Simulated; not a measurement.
Pressure series in ZrSiO4

Base system: ZrSiO4 (space group I4_1/amd, No. 141; a = 6.6232 Å, c = 5.9891 Å).

Cell and atoms are relaxed at each pressure.

All numbers come from r2SCAN (PAW; 500 eV plane waves; without spin-orbit coupling), earlier PAW set.

```
pressure (GPa)  volume per atom (Å³/atom)
--------------  -------------------------
-1                                 10.995
0                                  10.947
4.2                                     ?
9                                  10.551
18                                 10.223
60                                  9.160
```

Task: Fit the third-order Birch–Murnaghan form P(V) = (3B₀/2)[(V₀/V)^(7/3) − (V₀/V)^(5/3)]·[1 + (3/4)(B₀′ − 4)((V₀/V)^(2/3) − 1)] (squares taken in P) to the rows shown and predict the withheld row.

Result: Least squares on the printed values gives V₀ = 10.946 Å³/atom, B₀ = 226 GPa, B₀′ = 4.5; this predicts 10.752 Å³/atom, and the run gives 10.751 Å³/atom, in agreement.

Load acts through the strain it causes; cell and atoms are relaxed under it. Whether these cells are dynamically stable was not tested. No other phases were tried under pressure.
